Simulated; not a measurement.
Worked example: relaxation of the atoms of a (111) slab of La (cut from a parent of space group no. 194; 6 atoms in the cell).

Level of theory: PBE, PAW files (plane waves).

The change in words: atoms moved at random; relax: default → atoms; relax.f_tol: default → 0.005 eV/Å. Reference geometry:
```yaml
crystal:
  lattice:
    - [6.51416, 0.00000, 0.00000]
    - [3.25708, 6.38926, 0.00000]
    - [0.00000, 0.00000, 14.49300]
  atoms:
    - { symbol: La, position: [0.74622, 0.21304, 0.34358] }
    - { symbol: La, position: [0.18899, 0.67148, 0.40938] }
    - { symbol: La, position: [0.29047, 0.12811, 0.46826] }
    - { symbol: La, position: [0.73198, 0.58090, 0.53269] }
    - { symbol: La, position: [0.83351, 0.03896, 0.59184] }
    - { symbol: La, position: [0.26806, 0.49906, 0.65425] }
```

Reference input (self-consistent single point, DFT, PBE, plane waves, PAW files): basis.ecutwfc = 420 eV; kpoints.mp_grid.grid = 6 5 1; hamiltonian.xc = pbe; hamiltonian.pseudopotentials = {kind: paw} (the program's default PAW files); scf.occupations.method = methfessel_paxton; scf.occupations.width = 0.272 eV; efield.axis = 3; efield.dipole_correction = true. This run's input differs from it in these lines:

Input:
```diff
@@ -7,8 +7,8 @@
   atoms:
-    - { symbol: La, position: [0.746216, 0.213044, 0.343578] }
-    - { symbol: La, position: [0.188986, 0.671478, 0.409379] }
-    - { symbol: La, position: [0.290470, 0.128113, 0.468262] }
-    - { symbol: La, position: [0.731980, 0.580904, 0.532691] }
-    - { symbol: La, position: [0.833507, 0.038956, 0.591844] }
-    - { symbol: La, position: [0.268063, 0.499064, 0.654247] }
+    - { symbol: La, position: [0.758820, 0.197536, 0.348505] }
+    - { symbol: La, position: [0.192311, 0.674856, 0.413524] }
+    - { symbol: La, position: [0.273222, 0.125229, 0.467638] }
+    - { symbol: La, position: [0.729593, 0.587574, 0.527226] }
+    - { symbol: La, position: [0.830631, 0.052507, 0.592020] }
+    - { symbol: La, position: [0.274644, 0.493858, 0.651088] }
 basis:
@@ -25,2 +25,4 @@
   occupations: { method: methfessel_paxton, width: 0.272 eV }
+relax:
+  f_tol: 0.005
 output:
```

Output, abridged:

```
   [... SCF lines of the steps left out ...]
relax step   1: F+E_penalty+E_count = -37497.08497660 eV  Δ(F+E_penalty+E_count) = +0.000e0 eV  max|allowed force component| = 3.210e-1 eV/Å  Δτ_max = 0.0000 Å  (11 SCF iters, dr2 threshold 6.25e-7 eV, accepted)
relax step   2: F+E_penalty+E_count = -37497.21252049 eV  Δ(F+E_penalty+E_count) = -1.275e-1 eV  max|allowed force component| = 2.035e-1 eV/Å  Δτ_max = 0.1355 Å  (7 SCF iters, dr2 threshold 6.44e-6 eV, accepted)
   [... lines left out ...]
relax step  12: F+E_penalty+E_count = -37498.00287827 eV  Δ(F+E_penalty+E_count) = -6.111e-6 eV  max|allowed force component| = 2.488e-2 eV/Å  Δτ_max = 0.0000 Å  (5 SCF iters, accepted)
relax step  13: F+E_penalty+E_count = -37498.00358843 eV  Δ(F+E_penalty+E_count) = -7.102e-4 eV  max|allowed force component| = 7.297e-3 eV/Å  Δτ_max = 0.0170 Å  (7 SCF iters, accepted)
relax step  14: F+E_penalty+E_count = -37498.00368041 eV  Δ(F+E_penalty+E_count) = -9.198e-5 eV  max|allowed force component| = 9.089e-4 eV/Å  Δτ_max = 0.0076 Å  (6 SCF iters, accepted)
Stability not checked (fill_not_monotonic)
Free energy (F): -37498.003680 eV
Internal energy: -37498.009569 eV  (E = F + TS)
E sigma→0 (E₀):  -37498.005153 eV
Entropy (-TS):   0.005889 eV (0.981 meV/atom)
Fermi energy:    2.318441 eV
Dipole field:    D = 0.000005 V/Å  (p = 0.000016 e·Å, saw-weighted, corrected)
Work function:   Φ+ = withheld (plateau slope 3.4e-2 eV/Å)   Φ− = withheld (plateau slope 1.8e-2 eV/Å)
Levels:          The Fermi level and band energies are counted from a zero that moves with the ramp; work functions are not
   [... lines left out ...]
    - { symbol: La, position: [0.3556682579997917, 0.021939051296332567, 0.4045442063162242] }
    - { symbol: La, position: [0.6641512594704241, 0.6884622482802113, 0.5954784946637477] }
    - { symbol: La, position: [0.9972187939526049, 0.021961868713233364, 0.5956040714129716] }
    - { symbol: La, position: [0.33056572901784753, 0.35573216989913786, 0.5955371134115154] }
```

The run converged, but not to a (111) surface: in the fixed cell, the six one-atom layers of this thin slab rearranged into two nearly flat layers of three atoms each, at heights of about 0.404 and 0.595 of the cell. The energy and Fermi level below belong to that two-layer film.

Summary of the result:
- Free energy E − TS (on the zero of these files): -37498.0037 eV
- Fermi level (on the code's own zero): 2.32 eV
- Largest force (vector length): 0.001 eV/Å
- Relaxation steps: 14

The starting cell was generated: these elements placed on a structure prototype, without a prior relaxation; it need not be a known phase or ordering of this composition. The slab is cut from that crystal, and its faces start unrelaxed. Its atoms were displaced at random. For this run, on top of that: atoms moved at random.

Cost on one core of a shared machine: roughly 10 min.
